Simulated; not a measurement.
The reference is VN in the rock salt structure (space group Fm-3m, No. 225; a = 4.118 Å; relaxed with 0.1 eV smearing). Axes: x, y, z lie along the cube axes.

Level of theory: PBE, no spin-orbit coupling, earlier PAW set.

Base values:

| Item | Value |
|---|---|
| Band gap | zero |
| Shortest interatomic distance | 2.059 Å |

Perturbation: a pure shear with ε_xz = ε_zx = -0.0195; the atoms relax in the strained cell.

### Question
How does this affect the energy relative to the base?

### Answer
The energy rises by 5.1 meV/atom.

### Question
What does the calculation give for the stress after the change?

### Answer
The stress (xx, yy, zz, yz, xz, xy; compression positive) is (0.3, -0.3, 0.3, 0.0, 4.8, 0.0) GPa.

### Question
What does the calculation give for the band gap after the change?

### Answer
The band gap stays zero.

### Question
Predict the new shortest interatomic distance.

### Answer
The shortest interatomic distance stays 2.059 Å.

No phonon test of stability was made. Seeded moments were not kept for the base. The final runs are not spin-polarised.
